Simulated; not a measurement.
Levels about the gap of amorphous Si24O18C12N12H6 (72 atoms in a cell of 950 Å³, 2.24 g/cm³; zone centre alone, so wide bands show as single levels with stretches between that a denser mesh fills), at the geometry that PBE relaxed, where it gives 0.4 GPa on a denser mesh. The participation number counts the atoms over which a state spreads; weights are charges in smoothed Voronoi cells. The levels come from a single point, so bond lengths are those of that geometry. Method of the levels: PBE, scalar-relativistic without spin-orbit coupling. Sampling: the zone centre alone; Fermi-Dirac width 0.01 eV; collinear spin, started from moments on atoms (at the end a net moment of 0.0 μB, with unpaired spins of both signs, a broken-symmetry state; no other order was tried). In the spin-polarised cell the level spacing at the Fermi energy can part levels of unlike spin.

A CHGNet melt-quench gave the starting glass, which DFT then relaxed. O and N atoms were pushed apart under 1.9 Å during the dynamics, to hinder bonds among them. The hot cell started wider than the set density and was brought back towards it in steps. It is the lowest in DFT energy of 2 quenches. It is a model cell: composition and starting density were chosen by hand, and all elements were melted together. No dispersion term was used. Its density started from a set value of 2.25 and ended at 2.24 g/cm³. Cooling (nominally 710 K/ps over its main leg) ran many orders faster than in experiment, which tends to leave more defects and strain. A cell of this size samples the disorder only roughly. Volume and shape were free in the relaxation. Stress components on the final sampling reach 0.7 GPa. On a 2×2×2 Γ-centred mesh force components of up to 0.22 eV/Å stay, since the relaxation ran on the zone centre alone. Cycles of charging lowered its energy after that relaxation.

```json
[
 {"E - E(highest filled), eV": "-1.29", "filling": "filled", "spin": "dn", "participation number": "22.4", "largest on": "Si, 3 neighbours", "weight C": "0.24", "weight Si": "0.32", "weight O": "0.14", "weight N": "0.27"},
 {"E - E(highest filled), eV": "-0.51", "filling": "filled", "spin": "dn", "participation number": "6.3", "largest on": "C, 3 neighbours", "weight C": "0.46", "weight Si": "0.30", "weight O": "0.09", "weight N": "0.13"},
 {"E - E(highest filled), eV": "-0.51", "filling": "filled", "spin": "up", "participation number": "7.4", "largest on": "C, 3 neighbours", "weight C": "0.43", "weight Si": "0.33", "weight O": "0.10", "weight N": "0.12"},
 {"E - E(highest filled), eV": "-0.48", "filling": "filled", "spin": "up", "participation number": "11.2", "largest on": "Si, 3 neighbours", "weight C": "0.26", "weight Si": "0.45", "weight O": "0.19", "weight N": "0.08"},
 {"E - E(highest filled), eV": "-0.45", "filling": "filled", "spin": "dn", "participation number": "12.8", "largest on": "Si, 3 neighbours", "weight C": "0.25", "weight Si": "0.43", "weight O": "0.21", "weight N": "0.10"},
 {"E - E(highest filled), eV": "-0.30", "filling": "filled", "spin": "dn", "participation number": "5.6", "largest on": "C, 3 neighbours", "weight C": "0.40", "weight Si": "0.25", "weight O": "0.10", "weight N": "0.24"},
 {"E - E(highest filled), eV": "0.00", "filling": "filled", "spin": "up", "participation number": "9.7", "largest on": "C, 3 neighbours", "weight C": "0.47", "weight Si": "0.17", "weight O": "0.07", "weight N": "0.24"},
 {"E - E(highest filled), eV": "0.57", "filling": "empty", "spin": "up", "participation number": "6.4", "largest on": "C, 3 neighbours", "weight C": "0.42", "weight Si": "0.25", "weight O": "0.12", "weight N": "0.20"},
 {"E - E(highest filled), eV": "0.64", "filling": "empty", "spin": "dn", "participation number": "7.9", "largest on": "C, 3 neighbours", "weight C": "0.51", "weight Si": "0.17", "weight O": "0.05", "weight N": "0.22"},
 {"E - E(highest filled), eV": "0.78", "filling": "empty", "spin": "dn", "participation number": "7.7", "largest on": "C, 3 neighbours", "weight C": "0.39", "weight Si": "0.24", "weight O": "0.29", "weight N": "0.05"},
 {"E - E(highest filled), eV": "0.81", "filling": "empty", "spin": "up", "participation number": "9.9", "largest on": "C, 3 neighbours", "weight C": "0.40", "weight Si": "0.24", "weight O": "0.26", "weight N": "0.08"},
 {"E - E(highest filled), eV": "1.01", "filling": "empty", "spin": "dn", "participation number": "17.2", "largest on": "Si, 4 neighbours", "weight C": "0.28", "weight Si": "0.40", "weight O": "0.10", "weight N": "0.18"},
 {"E - E(highest filled), eV": "1.01", "filling": "empty", "spin": "up", "participation number": "19.0", "largest on": "Si, 4 neighbours", "weight C": "0.29", "weight Si": "0.39", "weight O": "0.11", "weight N": "0.17"},
 {"E - E(highest filled), eV": "1.17", "filling": "empty", "spin": "dn", "participation number": "20.6", "largest on": "C, 3 neighbours", "weight C": "0.38", "weight Si": "0.35", "weight O": "0.13", "weight N": "0.09"}
]
```

Most localised among these is the filled level at -0.30 eV, on a C atom, which has 3 neighbours (N 1.41 Å, Si 1.84 Å, Si 1.92 Å).
